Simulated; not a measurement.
# Surface energy of the Au(100) slab, the mean of its two faces: levels of theory

Consider the surface energy of the Au(100) slab, the mean of its two faces. Reaction: 9 Au (fcc) → cell A.

A: a slab of Au (fcc, Fm-3m) cut along (100), 9 atoms, square cell of 2.94 Å (8.6 Å²), symmetry P4/mmm, 16.6 Å thick under 16 Å of vacuum, in-plane vectors held at the crystal's; planes from bottom to top: Au × 9; all atoms within 0.5 Å of the crystal's sites, so no reconstruction; spin state with PBE: run without spin.

Setting: static, neutral cells (PAW) whose structures rest at the PBE level. The program runs with its default PAW set. Other levels take these structures. The lattices are those relaxed with PBE, so at other levels the solids can be strained, which adds to the spread. A dispersion term (D3(BJ), or D4 for r2SCAN) was computed beside these levels and is taken off wherever the name lacks it. Spin-orbit coupling is left out.

```tsv
Functional	value (J/m²)
PBE	0.89
PBE+D3(BJ)	1.53
LDA	1.40
PBEsol	?
RPBE	0.65
r2SCAN+D4	?
```

Problem. Complete the blanks.

Solution. 
- PBEsol, value (J/m²): 1.23
- r2SCAN+D4, value (J/m²): 1.32

The levels span 0.88 J/m², from RPBE (0.65) to PBE+D3(BJ) (1.53).

Rough cost of one single point on cell A, against PBEsol's on the same shared machine and with each level's own mesh and cutoff: r2SCAN about 3 times.
